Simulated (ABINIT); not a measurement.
# Input and output of a self-consistent single point for MgAlB₄ (P6/mmm, 6 atoms in the cell) (ABINIT)

Method: LDA (PW92), norm-conserving pseudopotentials (PseudoDojo nc-sr-04 LDA standard) (plane waves; ABINIT 10.0.3).

The input file:

```
# MgAlB4, PseudoDojo nc-sr-04 LDA standard
pp_dirpath "./"
pseudos "Mg.upf, Al.upf, B.upf"
acell 3*1.0
rprim
         5.7208056639    0.0000000064    0.0000000000
        -2.8604028375    4.9543630318    0.0000000000
         0.0000000000    0.0000000000   12.7026256262
natom 6
ntypat 3
znucl 12 13 5
typat 1 2 3 3 3 3
xcart
         0.0000000000    0.0000000000    6.3513128131
         0.0000000000    0.0000000000    0.0000000000
         2.8604028301    1.6514543482    2.9684765826
        -0.0000000037    3.3029086900    9.7341490436
        -0.0000000037    3.3029086900    2.9684765826
         2.8604028301    1.6514543482    9.7341490436
ecut 84 Ry
occopt 3
tsmear 0.1 eV
nband 18
kptopt 1
ngkpt 16 16 7
nshiftk 1
shiftk 0 0 0
nstep 50
tolvrs 1.0e-12
prtwf 0
prtden 0
prtvol 1
enunit 1
```

The program printed (abridged):

```
 Symmetries : space group P6/m m m (#191); Bravais hP (primitive hexag.)

 -outvars: echo values of preprocessed input variables --------
            acell      1.0000000000E+00  1.0000000000E+00  1.0000000000E+00 Bohr
             ecut      4.20000000E+01 Hartree
           enunit           1
              ixc       -1012
         kptrlatt       16    0    0      0   16    0      0    0    7
          kptrlen      8.89183794E+01
            natom           6
            nband          18
            ngfft          36      36      80
             nkpt         120
            nstep          50
             nsym          24
           ntypat           3
           occopt           3
            rprim      5.7208056639E+00  6.4000000000E-09  0.0000000000E+00
                      -2.8604028375E+00  4.9543630318E+00  0.0000000000E+00
                       0.0000000000E+00  0.0000000000E+00  1.2702625626E+01
          spgroup         191
           tolvrs      1.00000000E-12
           tsmear      3.67493254E-03 Hartree
            typat      1  2  3  3  3  3
             xred      0.0000000000E+00  0.0000000000E+00  5.0000000000E-01
                       0.0000000000E+00  0.0000000000E+00  0.0000000000E+00
                       6.6666666667E-01  3.3333333333E-01  2.3369000000E-01
                       3.3333333333E-01  6.6666666667E-01  7.6631000000E-01
                       3.3333333333E-01  6.6666666667E-01  2.3369000000E-01
                       6.6666666667E-01  3.3333333333E-01  7.6631000000E-01
            znucl       12.00000   13.00000    5.00000

== DATASET  1 ==================================================================

 Real(R)+Recip(G) space primitive vectors, cartesian coordinates (Bohr,Bohr^-1):
 R(1)=  5.7208057  0.0000000  0.0000000  G(1)=  0.1748006  0.1009211  0.0000000
 R(2)= -2.8604028  4.9543630  0.0000000  G(2)= -0.0000000  0.2018423  0.0000000
 R(3)=  0.0000000  0.0000000 12.7026256  G(3)=  0.0000000  0.0000000  0.0787239
 Unit cell volume ucvol=  3.6002986E+02 bohr^3
 Angles (23,13,12)=  9.00000000E+01  9.00000000E+01  1.20000000E+02 degrees

 getcut: wavevector=  0.0000  0.0000  0.0000  ngfft=  36  36  80
         ecut(hartree)=     42.000   => boxcut(ratio)=   2.15703

12 -1012 1 -1 1510                            pspcod,pspxc,lmax,lloc,mmax
     nproj     2     2     0

12 -1012 2 -1 1854                            pspcod,pspxc,lmax,lloc,mmax
     nproj     2     2     2

12 -1012 1 -1 1498                            pspcod,pspxc,lmax,lloc,mmax
     nproj     2     2     0

   5.64600339E+02                                ecore*ucvol(ha*bohr**3)

 newkpt: prtvol=0 or 1, do not print more k-points.
_setup2: Arith. and geom. avg. npw (full set) are    4680.925    4680.912

--- !BeginCycle
solver: {iscf: 7, nstep: 50, nline: 4, wfoptalg: 0, }
tolerances: {tolvrs: 1.00E-12, }
...

     iter   Etot(hartree)      deltaE(h)  residm     vres2
 ETOT  1  -73.325750008444    -7.333E+01 1.336E-01 1.542E+03
 ETOT  2  -73.508501346026    -1.828E-01 3.196E-02 1.172E+02
 ETOT  3  -73.512712666012    -4.211E-03 7.681E-03 1.318E+00
 ETOT  4  -73.512819083198    -1.064E-04 9.766E-03 2.568E-02
 ETOT  5  -73.512820062966    -9.798E-07 4.476E-03 3.560E-04
 ETOT  6  -73.512820075706    -1.274E-08 4.096E-03 1.146E-05
 ETOT  7  -73.512820076280    -5.747E-10 1.254E-03 1.284E-07
 ETOT  8  -73.512820076290    -9.436E-12 7.982E-04 4.107E-08
 ETOT  9  -73.512820076295    -4.817E-12 6.148E-04 2.627E-10
 ETOT 10  -73.512820076299    -4.022E-12 6.145E-04 1.185E-12
 ETOT 11  -73.512820076292     7.077E-12 3.040E-04 2.182E-14

 At SCF step   11       vres2   =  2.18E-14 < tolvrs=  1.00E-12 =>converged.

 Cartesian components of stress tensor (hartree/bohr^3)
  sigma(1 1)=  1.68484329E-04  sigma(3 2)=  0.00000000E+00
  sigma(2 2)=  1.68484329E-04  sigma(3 1)=  0.00000000E+00
  sigma(3 3)=  1.80640391E-04  sigma(2 1)=  6.79143896E-15

 ----iterations are completed or convergence reached----

 reduced coordinates (array xred) for    6 atoms
       0.000000000000      0.000000000000      0.500000000000
       0.000000000000      0.000000000000      0.000000000000
       0.666666666667      0.333333333333      0.233690000001
       0.333333333333      0.666666666667      0.766309999999
       0.333333333333      0.666666666667      0.233690000001
       0.666666666667      0.333333333333      0.766309999999
 cartesian forces (eV/Angstrom) at end:
    1      0.00000000000000    -0.00000000000000    -0.00000000000000
    2      0.00000000000000    -0.00000000000000    -0.00000000000000
    3     -0.00000000000000     0.00000000000000    -0.02312052182592
    4      0.00000000000000     0.00000000000000     0.02312052182592
    5     -0.00000000000000     0.00000000000000    -0.02312052182592
    6      0.00000000000000    -0.00000000000000     0.02312052182592
 frms,max,avg= 1.0899119E-02 2.3120522E-02   0.000E+00  0.000E+00  0.000E+00 e/A
 length scales=  1.000000000000  1.000000000000  1.000000000000 bohr
              =  0.529177208590  0.529177208590  0.529177208590 angstroms
 Fermi (or HOMO) energy (eV) =   8.66291   Average Vxc (eV)= -11.58744
 Eigenvalues (   eV  ) for nkpt= 120  k points:
 kpt#   1, nband= 18, wtk=  0.00056, kpt=  0.0000  0.0000  0.0000 (reduced coord)
 -66.33599  -33.76843  -33.76456  -33.76456   -5.62223   -3.57598   -0.44006    4.84106
   8.11146    8.11146    8.71610    8.71610    9.53734   13.29492   13.29492   14.36363
  14.36363   15.53458
 prteigrs : prtvol=0 or 1, do not print more k-points.

--- !EnergyTerms
comment             : Components of total free energy in Hartree
kinetic             :  4.33009210857137E+01
hartree             :  2.45513052742151E+01
xc                  : -1.38898371882776E+01
Ewald energy        : -4.33292902291594E+01
psp_core            :  1.56820420556589E+00
local_psp           : -6.79505976148198E+01
non_local_psp       : -1.77627428047392E+01
internal            : -7.35120372715013E+01
'-kT*entropy'       : -7.82804790187063E-04
total_energy        : -7.35128200762915E+01
total_energy_eV     : -2.00038556572708E+03
band_energy         : -1.05495446156712E+01
...

-Cartesian components of stress tensor (GPa)         [Pressure= -5.0762E+00 GPa]
- sigma(1 1)=  4.95697926E+00  sigma(3 2)=  0.00000000E+00
- sigma(2 2)=  4.95697926E+00  sigma(3 1)=  0.00000000E+00
- sigma(3 3)=  5.31462290E+00  sigma(2 1)=  1.99810999E-10

 Calculation completed.
```

The run converged in 11 iterations.

The starting cell comes from a database of computed structures (which also holds hypothetical and non-ambient phases and stackings), without a prior relaxation at this level. With a pressure of about -5 GPa the cell is away from its equilibrium volume at this level.

Cost on one core of a shared machine: roughly 4 min.
